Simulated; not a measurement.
What ↑↓ start, q = (0, 1/2, 1/2), 2 atoms does to Yb

The parent structure is Yb in the fcc (Cu type) structure (space group Fm-3m, No. 225; a = 5.202 Å).

Modification: the moments start antiparallel in the pattern ↑↓ in a 2-atom cell (cell doubled with q = (0, 1/2, 1/2) in the reciprocal basis of the base), and the cell is relaxed again. The relaxation ends in non-magnetic bcc Yb, so the differences below are those between bcc and fcc, not an effect of magnetic order.

Computed with r2SCAN (PAW, spin-orbit coupling left out). k-mesh 16×16×16 (Γ-centred); smearing 0.05 eV (Fermi–Dirac), for the changed cell.

- Volume per atom: 33.76 Å³ (base 35.18 Å³)
- Space group (of the atoms, moments ignored): Im-3m (No. 229) (base Fm-3m (No. 225))
- Shortest interatomic distance: 3.527 Å (base 3.678 Å)
- Energy relative to the base (σ→0): -0.02 eV/atom (to 0.01 eV only: unlike meshes or grids)
- Band gap: zero (base zero)

Final structure:

```
CELL_PARAMETERS angstrom
     -2.03574     2.03574     2.03673
      2.03574    -2.03574     2.03673
      2.03574     2.03574    -2.03673
ATOMIC_POSITIONS crystal
  Yb 0.00000 0.00000 0.00000
```

The state of the 4f shell was not checked for lower solutions. Whether these cells are dynamically stable was not tested. Starting moments died away, wholly or in part, for ↑↓ start, q = (0, 1/2, 1/2), 2 atoms and the base; another magnetic solution may exist. The final runs are not spin-polarised. Gaps under 0.05 eV, about the width of the smearing, are given as zero.
